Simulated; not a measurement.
## Band gap of LuAlO3 (P6₃/mmc, No. 194, 10 atoms in the cell; start mp-755358) at several levels of theory

No measured value is used here.

```csv
level (code),value (eV)
LDA,3.44
PBEsol,3.42
PBEsol+SOC,3.36 (indirect)
dielectric-dependent PBEsol hybrid,5.99
HSE06,5.31
HSE06+SOC,5.30 (indirect)
PBE0,6.04
```

Computed values are for a static lattice. Spin–orbit coupling is included only where a level's name says +SOC; with heavier elements it mostly lowers gaps and can invert bands.  The dielectric-dependent PBEsol hybrid took an exact-exchange fraction of 0.256 (1/ε∞ as computed). PBEsol+SOC, dielectric-dependent PBEsol hybrid, HSE06, HSE06+SOC, PBE0: the gap is read on the k mesh or supercell of the run alone and can be too large. Values are at the PBEsol cell. Cutoffs and k meshes differ between the levels. The program's density-functional and Hartree–Fock values are scalar-relativistic unless marked +SOC, with PAW data made under PBE.

A start named mp-… is a Materials Project structure, which need not be a measured phase.

The program is a first-principles code.
